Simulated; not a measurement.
HfO2: x(Zr) = 0.75, 12 atoms, P-4m2

Base system: HfO2 (space group P4_2/nmc, No. 137; a = 3.577 Å, c = 5.203 Å).

The other end (x = 1) is ZrO$_{2}$ (space group P4_2/nmc, No. 137): 11.30 Å³/atom, gap 4.60 eV; this end may not be an ambient phase.

The change: Zr replaces 75.0 % of the Hf, ordered in a cell of 12 atoms (starting symmetry P-4m2) and fully relaxed.

Calculations: r2SCAN, without spin-orbit coupling. Settings: 9×9×4 k-points, 0.05 eV Fermi–Dirac smearing, for the changed cell.

| quantity | base | changed | shift |
|---|---|---|---|
| volume per atom | 11.09 Å³ | 11.25 Å³ | +0.16 Å³ |
| density | 10.50 g/cm³ | 7.14 g/cm³ | -3.366 g/cm³ |
| shortest interatomic distance | 2.059 Å | 2.065 Å | +0.0055 Å |
| band gap | 5.27 eV | 4.69 eV | -0.570 eV |
| gap character (in this cell's own zone, which can be folded) | – | indirect, M–Γ (55 % along) → Γ | – |
| mixing energy | – | 0 meV/atom | – |
| bowing parameter b of this ordering, from Eg = [1−x] Eg[0] + x Eg[1] − b x [1−x] | – | 0.4 eV | – |

Cost of the whole job for the changed cell (relaxation, final SCF and bands): about 5 core-minutes (a rough figure).

These are small ordered cells, not random alloys; other orderings at the same x differ. Spin-orbit coupling, missing from the scalar runs, can matter with Hf. Stability against distortions was not tested. This is not the structure that HfO2 has at room temperature and ambient pressure. This is not the structure that ZrO2 has at room temperature and ambient pressure. k-point labels follow each cell's own Brillouin zone.
